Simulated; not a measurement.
Spacing of the highest filled and lowest empty level at the zone centre in eight small model glasses of hand-chosen composition and density, fast-quenched (anions pushed apart in CHGNet runs), each at its PBE geometry, by PBE and by r2SCAN (plane waves, PAW). The cells are the first eight to finish that balance their formal charges, show no moments and no lower geometry on charging where those were tested, and have a gap at both levels; defect levels can set the spacings.

```csv
cell,quench by,pressure (GPa),levels at the gap,PBE (eV),"experiment, tabulated (eV)"
In28O42,CHGNet,-2.2,localised at the filled edge,0.42,-
La12Nb8O38,CHGNet,0.0,spread,3.19,-
Si12Ge12O48,CHGNet,0.0,localised at the filled edge,3.49,-
Si14Al12O46,CHGNet,0.0,localised at the filled edge,3.82,-
Si24Al6Y6O48N12,CHGNet,0.0,localised at the filled edge,3.28,-
Si30N44Ti3,CHGNet,0.3,localised at the empty edge,1.73,-
Al32O48,CHGNet,0.1,localised at the filled edge,3.74,-
Al4P12O36,CHGNet,0.0,localised at the filled edge,4.46,-
```

**Question.** What does r2SCAN give, and how does it move these values against PBE?

**Answer.** In28O42 0.83, La12Nb8O38 3.54, Si12Ge12O48 4.11, Si14Al12O46 4.42, Si24Al6Y6O48N12 3.75, Si30N44Ti3 2.00, Al32O48 4.36, Al4P12O36 5.19 eV. It raises them by +0.28 to +0.73 eV, +0.51 eV on average. A straight line through the eight gives r2SCAN = 1.09 × PBE +0.25 eV, with a scatter of 0.10 eV.
